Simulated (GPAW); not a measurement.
## One base run on Ti₃In (P1, 4 atoms in the cell) and variants with one or several settings moved

```yaml
crystal:
  lattice:
    - [4.15623, 0.00000, 0.00000]
    - [0.00000, 4.15623, 0.00000]
    - [0.00000, 0.00000, 4.15623]
  atoms:
    - { symbol: Ti, position: [0.00848, 0.50921, 0.50216] }
    - { symbol: Ti, position: [0.50532, 0.98968, 0.50516] }
    - { symbol: Ti, position: [0.50162, 0.49990, 0.98759] }
    - { symbol: In, position: [0.98459, 0.00120, 0.00509] }
```

Base run A: PBEsol, GPAW PAW datasets PBEsol (made by gpaw-setup) (GPAW), self-consistent single point.

Its settings: mode = pw; ecut = 800 eV; xc = PBEsol; kpts = 4 4 4; mesh shift (steps) = 0 0 0; occupations.name = methfessel-paxton; occupations.width = 0.1 eV; occupations.order = 0; nbands = -8; symmetry.symmorphic = false; symmetry.tolerance = 0.0005; maxiter = 150.

The starting cell comes from a database of computed structures (which also holds hypothetical and non-ambient phases and stackings), without a prior relaxation at this level. Its atoms were displaced at random from the sites of space group no. 221. Spin polarisation is off. In the base run, with a pressure of about -3 GPa the cell is away from its equilibrium volume at this level. Without a gap this mesh is coarse (it stands for a supercell whose shortest vector is 17 Å).

ΔF is the free energy per atom less that of run A. A dash stands where there is no value to compare (another energy zero or no entropy term, no result, no spin, no clean gap, or a mesh too coarse for one). Total energies depend on the potentials, the functional and any Hubbard or dispersion term, so they are compared only between runs that share all of them.

Run A gave: pressure (GPa) -3.30; largest force (eV/Å) 0.663; k-points 36; valence electrons 49.

Runs:
- B: xc: PBEsol → MGGA_X_R2SCAN+MGGA_C_R2SCAN; dispersion: default → d3bj_atm; potentials: GPAW PAW datasets PBE (gpaw-data 1.0.1) [r2SCAN-D3(BJ)+ATM]
- C: kpts_shift: 0 0 0 → 0.5 0.5 0.5
- D: convergence.energy: default → 2e-08 eV/electron; convergence.density: default → 7e-06 e/electron; convergence.eigenstates: default → 2e-12
- E: 1 x 2 x 1 supercell, mesh divided to match; kpts: 4 4 4 → 4 2 4; nbands: -8 → -12
- F: ecut: 800 eV → 1200 eV
- G: occupations.width: 0.1 eV → 0.2 eV; occupations.order: 0 → 1
- H: mode: pw → lcao; ecut: 800 eV → default; nbands: -8 → default; h: default → 0.2 Å; basis: default → szp(dzp) [PBEsol, LCAO szp(dzp)]
- I: symmetry.tolerance: 0.0005 → default
- J: convergence.density: default → 1e-07 e/electron; convergence.energy: default → 5e-07 eV/electron; convergence.eigenstates: default → 4e-14
- K: maxiter: 150 → default

What does run F change against A?

The free energy drops by 5.2 meV/atom, the pressure goes from -3.30 to -3.02 GPa and the largest force stays at 0.663 eV/Å.

What does run C change against A?

The free energy goes down by 16.6 meV/atom, the pressure goes from -3.30 to -3.56 GPa and the largest force goes from 0.663 to 0.677 eV/Å.

What does run B change against A?

The pressure goes from -3.30 to -1.17 GPa and the largest force goes from 0.663 to 0.720 eV/Å.

```json
[
 {"run": "A", "ΔF (meV/atom)": "0.00", "pressure (GPa)": "-3.30", "largest force (eV/Å)": "0.663", "k-points": "36", "valence electrons": "49"},
 {"run": "B", "ΔF (meV/atom)": "–", "pressure (GPa)": "-1.17", "largest force (eV/Å)": "0.720", "k-points": "36", "valence electrons": "49"},
 {"run": "C", "ΔF (meV/atom)": "-16.6", "pressure (GPa)": "-3.56", "largest force (eV/Å)": "0.677", "k-points": "32", "valence electrons": "49"},
 {"run": "D", "ΔF (meV/atom)": "0.00", "pressure (GPa)": "-3.31", "largest force (eV/Å)": "0.662", "k-points": "36", "valence electrons": "49"},
 {"run": "E", "ΔF (meV/atom)": "0.00", "pressure (GPa)": "-3.32", "largest force (eV/Å)": "0.656", "k-points": "20", "valence electrons": "98"},
 {"run": "F", "ΔF (meV/atom)": "-5.2", "pressure (GPa)": "-3.02", "largest force (eV/Å)": "0.663", "k-points": "36", "valence electrons": "49"},
 {"run": "G", "ΔF (meV/atom)": "2.2", "pressure (GPa)": "-3.31", "largest force (eV/Å)": "0.661", "k-points": "36", "valence electrons": "49"},
 {"run": "H", "ΔF (meV/atom)": "330.2", "pressure (GPa)": "–", "largest force (eV/Å)": "0.648", "k-points": "36", "valence electrons": "49"},
 {"run": "I", "ΔF (meV/atom)": "0.00", "pressure (GPa)": "-3.30", "largest force (eV/Å)": "0.663", "k-points": "36", "valence electrons": "49"},
 {"run": "J", "ΔF (meV/atom)": "0.00", "pressure (GPa)": "-3.31", "largest force (eV/Å)": "0.662", "k-points": "36", "valence electrons": "49"},
 {"run": "K", "ΔF (meV/atom)": "0.00", "pressure (GPa)": "-3.30", "largest force (eV/Å)": "0.663", "k-points": "36", "valence electrons": "49"}
]
```
